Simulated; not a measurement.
Defect migration in orthorhombic SrSnO3: Sr vacancy, charge state -2. The step: one Sr atom jumps into the vacancy from a nearby Sr site; the atom moves 3.96 Å along (0.49, 0.00, -0.47) of the unit cell; the moving atom starts with neighbours 2 O at 2.50, O at 2.52, O at 2.62, 2 O at 2.80, 2 O at 2.93, 2 O at 3.24 Å and ends with 3 O at 2.54, O at 2.63, 2 O at 2.71, 2 O at 2.92, O at 3.29 Å. DFT values are from the program (plane-wave PAW, 420 eV unless said) in a cell of 80 host sites, spin-restricted, static, with no finite-size correction. The charge state is imposed; whether it is stable for some Fermi level was not computed. Forms of the defect that were not tried may lie lower. For the PBE band: the saddle point's order was not checked, and it lies on a symmetry element of the cell, where a band can be held.

| Level | Forward barrier (eV) | Cost of the band or of the saddle's single point |
|---|---|---|
| CHGNet universal potential (has no charge state), its own band | 2.70 | - |
| PBE, one k-point at (0.250, 0.250, 0.250), band relaxed | 3.15 | around 30 core-minutes (rough) |
| PBE, a 2×2×2 k-point mesh shifted by half a step, same geometries | 3.15 | roughly 3 core-minutes |
| r2SCAN at 500 eV, one k-point at (0.250, 0.250, 0.250), same geometries | ? | about 110 core-seconds (a rough figure) |

**Question.** What belongs in the gaps?

**Answer.** 
- r2SCAN at 500 eV, one k-point at (0.250, 0.250, 0.250), same geometries, Forward barrier (eV): 3.25

The program is a first-principles code.
